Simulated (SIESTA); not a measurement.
Several settings converged on zinc-blende GaN with one atom displaced (R3m, 2 atoms in the cell)

```
GaN
1.0
    0.00000     2.24870     2.24870
    2.24870     0.00000     2.24870
    2.24870     2.24870     0.00000
Ga N
1 1
Direct
  0.00642   0.00642   0.00642
  0.25000   0.25000   0.25000
```

Base method: GGA PBE, numerical atomic orbitals DZP, PseudoDojo PBE standard norm-conserving potentials (rewritten from UPF to PSML) in SIESTA 5.4.2.

Base settings: XC.functional = GGA; XC.authors = PBE; potentials = PseudoDojo PBE standard; PAO.BasisSize = DZP; PAO.EnergyShift = 0.01 Ry; MeshCutoff = 400 Ry; kgrid.MonkhorstPack = 4 4 4; OccupationFunction = FD; ElectronicTemperature = 20 meV; MaxSCFIterations = 150.

**The setting MeshCutoff (real-space grid)**

The second cell is the first with its lattice scaled by 0.98.

The k-mesh stays at the base's, so the ladder's end is converged at best in this setting alone.

Only quantities that move along the ladder and can be compared are tabulated; the gap is left out on so coarse a mesh.

| MeshCutoff | free energy less the last step's (meV/atom) | energy of the compressed cell less the first (meV/atom) | pressure (GPa) | largest difference of a force vector from the last step's (eV/Å) |
|---|---|---|---|---|
| 180 Ry (236 Ry used) | -21.70 | 66.04 | 9.07 | 0.012 |
| 340 Ry (369 Ry used) | -5.49 | 64.35 | 8.79 | 0.002 |
| 600 Ry (656 Ry used) | -0.76 | 64.19 | 8.66 | 0.001 |
| 800 Ry (944 Ry used) | 0.00 | 64.11 | 8.64 | 0.000 |

Coarsest MeshCutoff that holds the pressure within 0.2 GPa of the last step, with all finer ones: 340 Ry (369 Ry used); the step before is off by 0.43 GPa.

Coarsest MeshCutoff that holds the energy of the compressed cell less the first within 1 meV/atom of the last step, with all finer ones: 340 Ry (369 Ry used); the step before is off by 1.9 meV/atom.

Coarsest MeshCutoff that holds the forces within 0.005 eV/Å of the last step, with all finer ones: 340 Ry (369 Ry used); the step before is off by 0.012 eV/Å.

The energy difference between the two cells stays within 1 meV/atom of the last step's from 340 Ry on, the total only from 600 Ry on: much of the error is common to both cells and cancels.

**The setting basis size**

Level: DFT, GGA PBE, numerical atomic orbitals TZP, PseudoDojo PBE standard norm-conserving potentials (rewritten from UPF to PSML).

Moved along: PAO.BasisSize.

The second cell is the first with its lattice scaled by 0.98.

The mesh stays at the base's, so the ladder's end is converged at best in this setting alone.

The sets are ordered by size and need not be nested.

Only quantities that move along the ladder and can be compared are tabulated; the gap is left out on so coarse a mesh.

| basis (functions) | energy of the compressed cell less the first (meV/atom) | pressure (GPa) | largest difference of a force vector from the last step's (eV/Å) |
|---|---|---|---|
| SZ (13) | 96.87 | 15.69 | 0.163 |
| DZ (21) | 63.31 | 8.09 | 0.016 |
| SZP (23) | 80.74 | 12.15 | 0.045 |
| DZP (31) | 64.29 | 8.67 | 0.007 |
| TZP (39) | 64.99 | 8.39 | 0.000 |

Coarsest basis (functions) that holds the forces within 0.02 eV/Å of the last step, with all finer ones: DZP (31); the step before is off by 0.045 eV/Å.

Coarsest basis (functions) that holds the energy of the compressed cell less the first within 2 meV/atom of the last step, with all finer ones: DZP (31); the step before is off by 16 meV/atom.

Coarsest basis (functions) that holds the pressure within 1 GPa of the last step, with all finer ones: DZP (31); the step before is off by 3.8 GPa.

On the base run: the starting cell has typed, rounded lattice constants, without a prior relaxation at this level. Its lattice was rescaled by up to half a per cent. One atom was moved a little off its site on purpose. Values carry the incompleteness of an atom-centred basis. In the base run, with a pressure of about 9 GPa the cell is away from its equilibrium volume at this level.

Left out of this page: 1 run of the series failed or unconverged; 1 run of the series outside the window shown, repeating another row's setting, or not comparable.
